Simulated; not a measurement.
The starting structures come from a database of crystals and need not be the phases stable at ambient conditions.

## Curie temperature of FePd₃ (Pm-3m, Cu3Au type, 4 atoms a cell, 14.4 Å³ an atom, -5 GPa at this level) from its couplings

Calculation: PBEsol (plane waves, PAW).

The ferromagnetic order is imposed; it is stable against small rotations but was not shown to be the lowest.

Couplings at constrained moments on a 10×10×10 mesh. Fermi-Dirac width 0.1 eV. Tables hold the largest couplings alone. The code flags the spin-wave stiffness as unsettled on this mesh, so distant couplings and the temperatures carry a mesh error.

The couplings belong to E = −Σ(i≠j) J_ij e_i·e_j (unit vectors, each pair twice).

| site | partner | distance (Å) | neighbours | J (meV) |
|---|---|---|---|---|
| Fe1 | Fe1 | 3.86 | 6 | 7.40 |
| Fe1 | Fe1 | 5.47 | 12 | -1.62 |
| Fe1 | Fe1 | 6.69 | 8 | 1.22 |
| Fe1 | Fe1 | 7.73 | 6 | 0.57 |
| Fe1 | Fe1 | 8.64 | 24 | 0.19 |

The sum over all neighbours within the mesh's period is J₀ = 52.5 meV.

**Question.** Give the mean-field Curie temperature for classical moments, and say how the Tyablikov value compares.

**Answer.** k_B T = (2/3) J₀, T = 2 × 52.5 meV / (3 × 0.08617 meV/K) = 406 K. Tyablikov's decoupling gives 320 K, 79 % of it.
